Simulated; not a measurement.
```xyz
16
Lattice="-0.1140 4.4422 4.3289 4.2149 0.0000 4.2149 4.3289 4.4422 -0.1140" Properties=species:S:1:pos:R:3 pbc="T T T"
Ga     0.0000     0.0000     0.0000
Ga     2.1644     2.2211    -0.0570
Ga     2.1075     0.0000     2.1075
Ga     4.2719     2.2211     2.0505
Ga    -0.0570     2.2211     2.1644
Ta     2.1075     4.4422     2.1075
Ga     2.0505     2.2211     4.2719
Ta     4.2149     4.4422     4.2149
N      2.1075     2.2635     2.1075
N      4.3273     4.4422     1.9950
N      4.2149     2.2635     4.2149
N      6.4348     4.4422     4.1025
N      1.9950     4.4422     4.3273
N      4.2149     6.6209     4.2149
N      4.1025     4.4422     6.4348
N      6.3224     6.6209     6.3224
```

Computed with PBE (plane waves to 420 eV, PAW). Scalar-relativistic, without spin–orbit coupling; the runs are not spin-polarised. Its k-point mesh 5×5×5, Fermi–Dirac width 0.05 eV.

Give the composition and order of this alloy cell, and its volume and bond lengths.

A 16-atom cell of (Ga,Ta)N started in the rock salt structure, site fractions Ga 0.750, Ta 0.250, short-range order -0.11 in the first shell of the mixed sites (0 is random, a negative value favours unlike neighbours), space group Cmmm at the end, an ordered arrangement that its symmetry holds.
| Quantity | Result |
|---|---|
| volume per atom | 10.40 Å³ |
| Ga–N bonds | 2.177 Å on average, from 2.109 to 2.264 (36) |
| N–Ta bonds | 2.208 Å on average, from 2.179 to 2.223 (12) |
| structure type after relaxation | still a slightly distorted rock salt: each metal atom has six N neighbours, and each N six metal neighbours |
